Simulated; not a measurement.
**ZrS2: biaxial strain +2.50 %, plane normal [001], relaxed out of plane**

The parent structure is ZrS2 in the CdI2 type structure (space group P-3m1, No. 164; a = 3.635 Å, c = 5.720 Å; layered, stacked along the Cartesian z axis). Axes: x lies along a and z along c of the hexagonal cell.

The change: tensile biaxial strain of 2.50 % in the plane normal to [001], as in epitaxy on a mismatched substrate; the out-of-plane cell vector and the atoms relax.

All numbers come from DFT with PBE-D3(BJ), PAW potentials and a 420 eV plane-wave cutoff, no SOC. Γ-centred 10×10×6 mesh, Fermi–Dirac width 0.05 eV.

* **Volume per atom**: 22.68 Å³ (base 21.81 Å³)
* **Space group**: P-3m1 (No. 164) (base P-3m1 (No. 164))
* **Shortest interatomic distance**: 2.576 Å (base 2.557 Å)
* **Pressure (mean of the normal stresses, compression positive)**: -2.43 GPa (base 0.00 GPa)
* **Band gap**: 0.80 eV (base 0.66 eV)
* **Gap character**: indirect, Γ → L (base indirect, Γ → L)
* **Width of the top valence band**: 2.01 eV (base 2.07 eV)
* **Valence-band top at Γ (three highest levels, from the VBM)**: 0.00, -0.43, -0.43 eV (base 0.00, -0.24, -0.24 eV)
* **Out-of-plane strain**: -1.05 %
* **Ratio −ε⊥/ε∥**: 0.42
* **Mean in-plane stress (compression positive)**: -3.6 GPa

Final structure (turned so that z lies along the plane normal):

```
ZrS2
1.0
    3.72569     0.00000     0.00000
    1.86285     3.22655     0.00000
    0.00000     0.00000     5.65928
Zr S
1 2
Direct
  0.00000   0.00000   0.00000
  0.33333   0.33333   0.25037
  0.66667   0.66667   0.74963
```

Cost of the whole job for the changed cell (relaxation, final SCF and bands): very roughly 40 core-seconds.

Gaps are read on the SCF mesh and a high-symmetry path. Stability against distortions was not tested.
